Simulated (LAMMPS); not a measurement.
LAMMPS 22 Jul 2025, classical MD, EAM (W_zhou.eam.alloy): W, 1458 atoms.

```yaml
task: MD, nve
potential: EAM, W_zhou.eam.alloy
copies_of_the_repeat_unit: 9×9×9
shape (slab and sphere leave vacuum in the box): bulk
neighbor_skin: 2 Å
neigh_modify: every 1 delay 0 check yes
newton: on (default)
atom_modify sort (bins of 2 Å where set): 1000 (default)
comm_style: brick (default)
box: 28.5 × 28.5 × 28.5 Å
start: generated bcc lattice, warmed in an untimed run
```

All runs start from one configuration, warmed at this fixed volume for 1000 steps under a thermostat at 2500 K. The run at the shortest step has a mean temperature of 2460 K and a mean pressure of 9.1 GPa.

Each run covers about 2.0 ps at constant energy (mean temperature 2460 K at the shortest step); σ is the standard deviation over the printed steps. One run each, on a shared machine, so no times are given.

Steps tried: 0.5 fs, 1 fs, 2 fs, 2.5 fs, 4 fs, 5 fs, 8 fs, 10 fs, 16 fs, 20 fs, 32 fs.

Problem. Choose the longest time step that keeps σ(total energy)/σ(kinetic energy) under 2 %.

Solution. 4 fs. The run fails or blows up at 32 fs.

| time step | σ(E total)/σ(E kinetic) | last minus first total energy (meV/atom) | mean temperature (K) |
|---|---|---|---|
| 0.5 fs | 0.0017 | +0.010 | 2460 |
| 1 fs | 0.010 | +0.057 | 2450 |
| 2 fs | 0.014 | +0.20 | 2450 |
| 2.5 fs | 0.0086 | +0.019 | 2450 |
| 4 fs | 0.013 | −0.025 | 2450 |
| 5 fs | 0.031 | +0.31 | 2450 |
| 8 fs | 0.031 | +0.31 | 2440 |
| 10 fs | 0.044 | +0.44 | 2430 |
| 16 fs | 0.15 | +2.4 | 2380 |
| 20 fs | 0.17 | +3.8 | 2340 |
| 32 fs | stops: Lost atoms | — | — |

The bar is a choice.
